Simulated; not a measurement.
**AlSb: uniaxial strain ε_yy = −1.06 %**

The reference is AlSb in the zinc blende structure (space group F-43m, No. 216; a = 6.226 Å). Axes: x, y, z lie along the cube axes.

It is then changed as follows: uniaxial strain ε_yy = −1.06 %, all other strain components held at zero; the atoms relax in the strained cell.

Calculations: plane-wave PAW DFT at the PBE level (unnamed code 420 eV), no spin-orbit coupling. k-mesh 13×13×13 (Γ-centred); smearing 0.05 eV (Fermi–Dirac).

| quantity | base | changed | shift |
|---|---|---|---|
| volume per atom | 30.16 Å³ | 29.84 Å³ | -0.32 Å³ |
| space group | F-43m (No. 216) | I-4m2 (No. 119) | – |
| shortest interatomic distance | 5.094 bohr | 5.076 bohr | -0.018 bohr |
| energy relative to the base (free energy F) | 0 meV/atom | +0.8 meV/atom | +0.8 meV/atom |
| pressure (mean of the normal stresses, compression positive) | -0.01 GPa | 0.53 GPa | +0.54 GPa |
| band gap | 1.24 eV | 1.18 eV | -0.06 eV |
| gap character | – | indirect, Γ → Γ–M (85 % along) | – |
| smallest direct gap | 1.28 eV | 1.32 eV | +0.046 eV |
| electron mass | 1.6 mₑ along k, 0.11 mₑ across (at L) | 1.1 mₑ along k, 0.22 mₑ across (off the special points) | – |
| hole mass | – | 0.080 mₑ along y, 0.36 mₑ across (at Γ) | – |
| valence-band top at Γ (three highest levels, from the VBM) | 0.00, 0.00, 0.00 eV | 0.00, -0.05, -0.05 eV | – |
| stress (xx, yy, zz, yz, xz, xy; compression positive) | – | (0.39, 0.81, 0.39, 0.00, 0.00, 0.00) GPa | – |

Spin-orbit coupling, missing from the scalar runs, can matter with Sb. Effective masses come from finite differences of ±0.01 Å⁻¹. Along k means along the line from Γ to the band edge. Stability against distortions was not tested. Labels are those of the standard path for the cell's own space group.
